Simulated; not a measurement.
Take CdS in the zinc blende structure (space group F-43m, No. 216; a = 5.9267 Å) as the base. Axes: x, y, z lie along the cube axes.

Computed with DFT with PBE, PAW potentials and a 420 eV plane-wave cutoff, no SOC.

For the base:

- Band gap = 1.04 eV
- Gap character = direct at Γ

It is then changed as follows: uniaxial strain ε_zz = +1.50 %, all other strain components held at zero, atoms relaxed at fixed cell.

Predict the new band gap and gap character.

The band gap falls by 0.05 eV (1.04 eV → 0.99 eV); the gap character remains direct at Γ.

Gaps are Kohn–Sham eigenvalue differences; semilocal functionals usually give less than the measured gap. No phonon test of stability was made. k-point labels follow each cell's own Brillouin zone.
